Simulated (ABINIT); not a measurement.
A self-consistent single point of KBr (Fm-3m, 2 atoms in the cell) with ABINIT.

Method: PBEsol, PAW (JTH v2.0 PBE PAW, files made for PBE) (plane waves; ABINIT).

```
CELL_PARAMETERS angstrom
      0.00000     3.30000     3.30000
      3.30000     0.00000     3.30000
      3.30000     3.30000     0.00000
ATOMIC_POSITIONS crystal
  K  0.00000 0.00000 0.00000
  Br 0.50000 0.50000 0.50000
```

Reference input (self-consistent single point, DFT, PBE, plane waves, PAW (JTH v2.0 PBE PAW)): pseudos = [K.GGA_PBE-JTH.xml, Br.GGA_PBE-JTH.xml]; ecut = 21 Ha; pawecutdg = 42 Ha; pawxcdev = 0; occopt = 3; tsmear = 0.05 eV; ngkpt = 6 6 6; nshiftk = 1; shiftk = 0 0 0; potentials = JTH v2.0 PBE PAW; nband = 13; kptopt = 1. This run's input differs from it in these lines:

```diff
@@ -18,2 +18,3 @@
 pawxcdev 0
+ixc -116133
 occopt 3
```

Log, with long lists cut:

```
--- !BeginCycle
solver: {iscf: 17, nstep: 50, nline: 4, wfoptalg: 10, }
tolerances: {tolvrs: 1.00E-11, }
...

     iter   Etot(hartree)      deltaE(h)  residm     nres2
 ETOT  1  -42.119304946753    -4.212E+01 8.068E-02 2.886E+00
 ETOT  2  -42.196233400565    -7.693E-02 4.140E-03 1.153E+00
 ETOT  3  -42.194440948033     1.792E-03 4.080E-04 3.022E-01
 ETOT  4  -42.194291380917     1.496E-04 2.715E-04 1.631E-02
 ETOT  5  -42.194441934343    -1.506E-04 1.532E-04 1.199E-03
   [... 5 lines left out ...]
 ETOT 11  -42.194449759396     2.955E-11 6.314E-05 3.954E-09
 ETOT 12  -42.194449759402    -5.741E-12 1.380E-04 1.907E-09
 ETOT 13  -42.194449759401     3.340E-13 4.947E-05 5.281E-10
 ETOT 14  -42.194449759400     8.384E-13 1.008E-04 1.835E-12
 At SCF step   14       nres2   =  1.84E-12 < tolvrs=  1.00E-11 =>converged.

 Cartesian components of stress tensor (hartree/bohr^3)
  sigma(1 1)=  9.88472927E-06  sigma(3 2)=  0.00000000E+00
  sigma(2 2)=  9.88472927E-06  sigma(3 1)=  0.00000000E+00
  sigma(3 3)=  9.88472927E-06  sigma(2 1)=  0.00000000E+00

 ----iterations are completed or convergence reached----

 reduced coordinates (array xred) for    2 atoms
       0.000000000000      0.000000000000      0.000000000000
       0.500000000000      0.500000000000      0.500000000000
 cartesian forces (eV/Angstrom) at end:
    1     -0.00000000000000    -0.00000000000000    -0.00000000000000
    2     -0.00000000000000    -0.00000000000000    -0.00000000000000
 frms,max,avg= 0.0000000E+00 0.0000000E+00   0.000E+00  0.000E+00  0.000E+00 e/A
   [... lines left out ...]
 Fermi (or HOMO) energy (eV) =   0.16246   Average Vxc (eV)=  -7.64597
   [... lines left out ...]
'-kT*entropy'       :  1.25439292353276E-15
total_energy        : -4.21944499435308E+01
total_energy_eV     : -1.14816937417497E+03
...

-Cartesian components of stress tensor (GPa)         [Pressure= -2.9082E-01 GPa]
- sigma(1 1)=  2.90818727E-01  sigma(3 2)=  0.00000000E+00
- sigma(2 2)=  2.90818727E-01  sigma(3 1)=  0.00000000E+00
- sigma(3 3)=  2.90818727E-01  sigma(2 1)=  0.00000000E+00

 Calculation completed.
```

The run converged in 14 iterations. Against the reference run the pressure goes from 0.74 to -0.29 GPa and the gap on the mesh goes from 4.432 to 4.280 eV.

The starting cell has typed, rounded lattice constants, without a prior relaxation at this level. The potentials were made for another functional than the one used.

Cost on one core of a shared machine: roughly 40 s.
